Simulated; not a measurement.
A computed series for SiO2: pressure series

The reference is SiO2 in the β-quartz structure (space group P6_222, No. 180; a = 5.0594 Å, c = 5.5408 Å), the high-temperature form of quartz.

Cell and atoms are relaxed at each pressure in static calculations that keep this symmetry. The tilts of the SiO4 tetrahedra that turn β-quartz into α-quartz on cooling are thus shut out, and the cell is much stiffer than real quartz.

Method: r2SCAN, without spin-orbit coupling.

```json
[
 {"P (GPa)": "-2.01", "V (Å³/atom)": "13.838"},
 {"P (GPa)": "-1.00", "V (Å³/atom)": "13.743"},
 {"P (GPa)": "0.90", "V (Å³/atom)": "13.563"},
 {"P (GPa)": "2.10", "V (Å³/atom)": "13.454"},
 {"P (GPa)": "22.50", "V (Å³/atom)": "11.857"},
 {"P (GPa)": "30.00", "V (Å³/atom)": "11.265"}
]
```

Problem. Fit a third-order Birch–Murnaghan equation of state.

Solution. Least squares on P(V) = (3B₀/2)[(V₀/V)^(7/3) − (V₀/V)^(5/3)]·[1 + (3/4)(B₀′ − 4)((V₀/V)^(2/3) − 1)] gives V₀ = 13.65 Å³/atom, B₀ = 160 GPa and B₀′ = 0.9. These describe the whole range up to 30 GPa; the points near zero pressure alone give a somewhat lower B₀.

Between the base and pressure 2.1 GPa the gap moves from 6.30 eV to 6.35 eV, a mean slope of 26 meV/GPa.

Load acts through the strain it causes; cell and atoms are relaxed under it. Whether these cells are dynamically stable was not tested. Competing high-pressure phases were not computed.
